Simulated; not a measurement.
**TiS2 under a change: x(Sn) = 0.25, 12 atoms, P2/m**

The reference is TiS₂ in the CdI2 type structure (space group P-3m1, No. 164; a = 3.4104 Å, c = 5.7418 Å; layered, stacked along the Cartesian z axis).

The other end (x = 1) is SnS2 in the CdI2 type structure (space group P-3m1, No. 164; layered, stacked along the Cartesian z axis): 23.09 Å³/atom, gap 1.76 eV.

Modification: Sn replaces 25.0 % of the Ti, ordered in a cell of 12 atoms (starting symmetry P2/m) and fully relaxed.

All numbers come from r2SCAN+rVV10 (PAW, scalar-relativistic without spin-orbit coupling), earlier PAW set. Γ-centred 8×13×4 mesh, Fermi–Dirac width 0.05 eV, for the changed cell.

```json
[
 {"quantity": "volume per atom", "base": "19.28 Å³", "changed": "20.39 Å³", "shift": "+1.11 Å³"},
 {"quantity": "density", "base": "3.22 g/cm³", "changed": "3.52 g/cm³", "shift": "+0.305 g/cm³"},
 {"quantity": "band gap", "base": "0.13 eV", "changed": "zero", "shift": "–"},
 {"quantity": "deviation of the volume from the linear (Vegard-type) interpolation", "base": "–", "changed": "+0.8 %", "shift": "–"},
 {"quantity": "mean first-shell distances", "base": "–", "changed": "Ti–S 2.440 Å (end compound 2.420 Å), Sn–S 2.531 Å (end compound 2.572 Å)", "shift": "–"}
]
```

These are small ordered cells, not random alloys; other orderings at the same x differ. No phonon test of stability was made. The final runs are not spin-polarised. Gaps under 0.05 eV, about the width of the smearing, are given as zero. The zero or small gap of Ti3SnS8 and TiS2 can change with the level of theory.
